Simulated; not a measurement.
Bader charge (e) of the atoms of the slab's upper half, from the top down, for a constructed model of the (111) surface of fcc Cu, a layer of Au in place of the third plane (bottom of the slab: a bare face, its two planes held).

These are PBE (plane waves to 420 eV, PAW) values and carry that method's errors.

Slab: 6 atoms, 10.5 Å thick at the start with caps and adatoms (thin: gaps and levels are the slab's own); k 17x17x1, smearing 0.1 eV, dipole-corrected; 2 atoms held, the rest relaxed; symmetry of the start imposed; no spin, no spin-orbit, no U. In PBE it is, or lies within 0.01 eV a 1x1 cell of, the lowest of the 2 structures of its composition computed so far; larger cells were not tried.

The atoms and their depths (Å) are Cu6 0.00, Cu5 2.06, Au4 4.48. Give the Bader charge (e) of each.

Cu6 -0.01, Cu5 0.10, Au4 -0.16.
